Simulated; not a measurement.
Take ZnF$_{2}$ in the rutile structure (space group P4_2/mnm, No. 136) as the base.

```
ZnF2
1.0
    4.80114     0.00000     0.00000
    0.00000     4.80114     0.00000
    0.00000     0.00000     3.17490
Zn F
2 4
Direct
  0.00000   0.00000   0.00000
  0.50000   0.50000   0.50000
  0.30440   0.30440   0.00000
  0.80440   0.19560   0.50000
  0.19560   0.80440   0.50000
  0.69560   0.69560   0.00000
```

Cartesian axes are those of the cell as printed.

Computed with PBE (PAW; 420 eV plane waves; no spin-orbit coupling).

The change: tensor shear ε_xz = +1.67 % (engineering shear γ = 0.0334), atoms relaxed at fixed cell.

**Question.** Predict the stress tensor and what it implies for the stiffness.

**Answer.** Stress of the strained cell less that of the base (GPa, compression positive):
```
   0.06    0.00   -1.06
   0.00    0.05    0.00
  -1.06    0.00    0.03
```

Then −Δσ/γ with γ = 2ε = 0.0334 gives secant stiffness values (nonlinear terms included at this strain): C55 ≈ 32 GPa.

Whether these cells are dynamically stable was not tested.
